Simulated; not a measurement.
Start of a relaxation of antimonene on antimonene on antimonene on antimonene (facing atoms over hollows or bridges; antimonene a predicted or substrate-bound sheet, here free):

```
CELL_PARAMETERS angstrom
      4.06908     0.00000     0.00000
     -2.03454     3.52392     0.00000
      0.00000     0.00000    34.61000
ATOMIC_POSITIONS crystal
  Sb 0.33333 0.66667 0.26004
  Sb 0.66667 0.33333 0.30743
  Sb 0.33333 0.66667 0.40422
  Sb 0.66667 0.33333 0.45160
  Sb 0.33333 0.66667 0.54840
  Sb 0.66667 0.33333 0.59578
  Sb 0.33333 0.66667 0.69257
  Sb 0.66667 0.33333 0.73996
```

Computed with PBE+D3(BJ) (plane waves to 420 eV, PAW). No spin–orbit coupling. Its k-point mesh 9×9×1, Fermi–Dirac width 0.01 eV. A dipole correction is on.

Held fixed: the whole cell; free forces relaxed under 0.012 eV/Å.

What does it relax into, and how much energy is released?

The energy falls by 0.185 eV, and the end has space group P-3m1, which the start had and the run cannot lower; the largest move of an atom within the cell is 0.730 Å (Sb2).

```
CELL_PARAMETERS angstrom
      4.06908     0.00000     0.00000
     -2.03454     3.52392     0.00000
      0.00000     0.00000    34.61000
ATOMIC_POSITIONS crystal
  Sb 0.33333 0.66667 0.28052
  Sb 0.66667 0.33333 0.32851
  Sb 0.33333 0.66667 0.41135
  Sb 0.66667 0.33333 0.45961
  Sb 0.33333 0.66667 0.54036
  Sb 0.66667 0.33333 0.58860
  Sb 0.33333 0.66667 0.67154
  Sb 0.66667 0.33333 0.71951
```
